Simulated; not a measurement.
Amorphous Ge12Sb12Te28C4, 56 atoms at 5.62 g/cm³, one PBE-relaxed geometry, zone centre. Methods: PBE, scalar-relativistic without spin-orbit coupling, PAW (unnamed code default set, large-core Te); HSE06, scalar-relativistic without spin-orbit coupling, PAW (unnamed code default set, large-core Te). Plane waves to 420 eV (r2SCAN 500 eV); exact exchange is cut at the cell's faces. A spacing at the zone centre alone is a value of this cell and sampling. All rungs ran without spin polarisation.

A CHGNet melt-quench gave the starting glass, which DFT then relaxed. The hot cell was widened where its pressure passed 15 GPa and was brought back towards the set density. It is the lowest in DFT energy of 4 quenches. It is a model cell: composition and starting density were chosen by hand, and all elements were melted together. No dispersion term was used. Its density started from a set value of 5.62 and ended at 5.62 g/cm³. The simulated quench (nominally 50 K/ps over its main leg) is rapid and tends to freeze in more defects than a deposited or slowly cooled glass has. One small periodic cell is one sample of the glass; other quenches scatter about these values. The volume was held where the preparation left it and the shape relaxed, at a PBE pressure of 0.6 GPa. Stress components on the final sampling reach 0.6 GPa. On a 2×2×2 Γ-centred mesh force components of up to 0.22 eV/Å stay, since the relaxation ran on one k-point at (1/4, 1/4, 1/4).

The relaxation ran on one k-point at (1/4, 1/4, 1/4). At PBE the gap is 0.30 eV on a 2×2×2 Γ-centred mesh, and the spacing at the zone centre alone 0.33 eV.

Question: What zone-centre spacing does HSE06 give, roughly?

Answer: 0.68 eV (+0.35 eV against PBE).

The highest filled and the lowest empty state spread over these numbers of atoms (participation numbers): PBE: 27.0 and 35.7; HSE06: 23.7 and 35.6.
